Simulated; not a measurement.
Ta (bcc), cell Ta54, with the crystal as the starting point, held near 7 GPa [in the run: it stayed crystalline; mean temperature 298 K (target 300 K)]; MD at a mean temperature of 298 K and a mean pressure of 6.8 GPa, 6.1 ps sampled (in preparation the cell's shape was held), k-points: one point, (1/4, 1/4, 1/4), no spin polarisation or spin-orbit coupling.

Prepared at the same level. The single k-point off the zone centre breaks the cell's symmetry and adds a spurious shear stress. On the run's last frame a denser k-mesh moved the forces by 0.060 eV/Å rms, the static pressure by -0.45 GPa and the free energy by 11 meV/atom, which is about how far such values are converged. Warnings of the run: stress scf threshold loose, symmetry auto disabled.

Task: What is the computed Ta-Ta-Ta angle; first peak of g(r); coordination of Ta (bonds up to Ta-Ta 3.98 Å) (PBE run with an electronic-structure code)?

Result: 
* **Ta-Ta-Ta angle**: mean 97°, spread 36°, most frequent near 56°
* **first peak of g(r)**: 2.85 Å, height 8.1
* **coordination of Ta (bonds up to Ta-Ta 3.98 Å)**: 14.00 (14-fold 100 %)
